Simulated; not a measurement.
Input:

```yaml
crystal:
  lattice:
    - [3.21861, 0.00000, 0.00000]
    - [-1.60931, 2.92705, 0.00000]
    - [0.00000, 0.00000, 5.24355]
  atoms:
    - { symbol: Ga, position: [0.66603, 0.33207, 0.00258] }
    - { symbol: Ga, position: [0.33397, 0.66793, 0.50258] }
    - { symbol: N, position: [0.66268, 0.32537, 0.62262] }
    - { symbol: N, position: [0.33732, 0.67463, 0.12262] }
```

No spin polarisation.

All numbers come from PBE (PAW; 420 eV plane waves; no SOC), earlier PAW set. Settings: 12×12×6 k-points, 0.05 eV Fermi–Dirac smearing.

**Question.** Estimate the stress (xx, yy, zz, yz, xz, xy; compression positive).

**Answer.** (-4.40, -14.70, -3.49, 0.00, 0.00, 0.00) GPa.

**Question.** Predict the electron mass (principal values).

**Answer.** 0.12, 0.13, 0.13 mₑ (at Γ).

The levels and masses belong to the bands next to the band gap. The cells carry an imposed strain or load. Masses are band curvatures over ±0.01 Å⁻¹ around the edge. Stability against distortions was not tested. The cell was made from GaN in the wurtzite structure (space group P6_3mc, No. 186) by this change: uniaxial strain ε_yy = +5.01 %.
